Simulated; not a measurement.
Given:

```yaml
crystal:
  lattice:
    - [3.82206, 0.00000, 0.00000]
    - [0.00000, 3.82206, 0.00000]
    - [0.00000, 0.00000, 3.95507]
  atoms:
    - { symbol: Tl, position: [0.00000, 0.00000, 0.00000] }
    - { symbol: Cl, position: [0.50000, 0.50000, 0.50000] }
```

No spin polarisation.

Computed with an electronic-structure code, PBE, PAW, cutoff 420 eV, no spin-orbit coupling. Γ-centred 9×9×9 mesh, Fermi–Dirac width 0.05 eV.

Q: Predict the pressure, band gap, gap character and space group.

A: The pressure (mean of the normal stresses, compression positive) is 0.61 GPa and the band gap comes out as 2.02 eV. The gap character is indirect, Z → X. The space group comes out as P4/mmm (No. 123).

Spin-orbit coupling, missing from the scalar runs, can matter with Tl. The cells carry an imposed strain or load. Whether these cells are dynamically stable was not tested. The cell was made from TlCl in the CsCl type structure (space group Pm-3m, No. 221) by this change: biaxial strain −2.00 %, plane normal [001], relaxed out of plane.
